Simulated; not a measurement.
(SiC)9/(ZnO)11 zinc blende (110) superlattice on SiC (ZnO held in this type, which need not be the stable form)

A (110) superlattice of 9 layers of SiC and 11 of ZnO (both in the zinc blende type), in-plane lattice that of SiC; the cell holds Si9C9Zn11O11 (ZnO held in this type, which need not be the stable form).

These are PBE (plane waves to 420 eV, PAW) values and carry that method's errors. Spin–orbit coupling is left out; PBE gaps are too small against experiment. Its k-point mesh 8×6×1, Fermi–Dirac width 0.01 eV.

```
Property                                                                                Value
----------------------------------------------------------------------  ---------------------
period                                                                                32.72 Å
in-plane lattice vector                                                               3.097 Å
strain of bulk ZnO held on this lattice, in plane and along the normal  -5.16 %, then +5.23 %
PBE gap of the superlattice over the mesh and listed points off it              under 0.05 eV
```

```yaml
crystal:
  lattice:
    - [3.09705, 0.00000, 0.00000]
    - [0.00000, 4.37979, 0.00000]
    - [0.00000, 0.00000, 32.72321]
  atoms:
    - { symbol: Si, position: [0.00000, 0.98091, 0.00145] }
    - { symbol: C, position: [0.50000, 0.20858, 0.00251] }
    - { symbol: Si, position: [0.50000, 0.46531, 0.04806] }
    - { symbol: C, position: [0.00000, 0.71381, 0.04715] }
    - { symbol: Si, position: [0.00000, 0.96584, 0.09498] }
    - { symbol: C, position: [0.50000, 0.21593, 0.09549] }
    - { symbol: Si, position: [0.50000, 0.46483, 0.14259] }
    - { symbol: C, position: [0.00000, 0.71532, 0.14242] }
    - { symbol: Si, position: [0.00000, 0.96540, 0.18987] }
    - { symbol: C, position: [0.50000, 0.21563, 0.18987] }
    - { symbol: Si, position: [0.50000, 0.46483, 0.23715] }
    - { symbol: C, position: [0.00000, 0.71532, 0.23731] }
    - { symbol: Si, position: [0.00000, 0.96584, 0.28475] }
    - { symbol: C, position: [0.50000, 0.21593, 0.28424] }
    - { symbol: Si, position: [0.50000, 0.46531, 0.33168] }
    - { symbol: C, position: [0.00000, 0.71381, 0.33259] }
    - { symbol: Si, position: [0.00000, 0.98091, 0.37829] }
    - { symbol: C, position: [0.50000, 0.20858, 0.37722] }
    - { symbol: Zn, position: [0.50000, 0.47973, 0.42530] }
    - { symbol: O, position: [0.00000, 0.79008, 0.42512] }
    - { symbol: Zn, position: [0.00000, 0.01829, 0.47935] }
    - { symbol: O, position: [0.50000, 0.29566, 0.48061] }
    - { symbol: Zn, position: [0.50000, 0.51831, 0.53277] }
    - { symbol: O, position: [0.00000, 0.79654, 0.53177] }
    - { symbol: Zn, position: [0.00000, 0.01695, 0.58466] }
    - { symbol: O, position: [0.50000, 0.29504, 0.58498] }
    - { symbol: Zn, position: [0.50000, 0.51721, 0.63746] }
    - { symbol: O, position: [0.00000, 0.79545, 0.63723] }
    - { symbol: Zn, position: [0.00000, 0.01657, 0.68987] }
    - { symbol: O, position: [0.50000, 0.29478, 0.68987] }
    - { symbol: Zn, position: [0.50000, 0.51721, 0.74227] }
    - { symbol: O, position: [0.00000, 0.79545, 0.74251] }
    - { symbol: Zn, position: [0.00000, 0.01695, 0.79508] }
    - { symbol: O, position: [0.50000, 0.29504, 0.79475] }
    - { symbol: Zn, position: [0.50000, 0.51831, 0.84696] }
    - { symbol: O, position: [0.00000, 0.79654, 0.84796] }
    - { symbol: Zn, position: [0.00000, 0.01829, 0.90038] }
    - { symbol: O, position: [0.50000, 0.29566, 0.89913] }
    - { symbol: Zn, position: [0.50000, 0.47973, 0.95443] }
    - { symbol: O, position: [0.00000, 0.79008, 0.95461] }
```
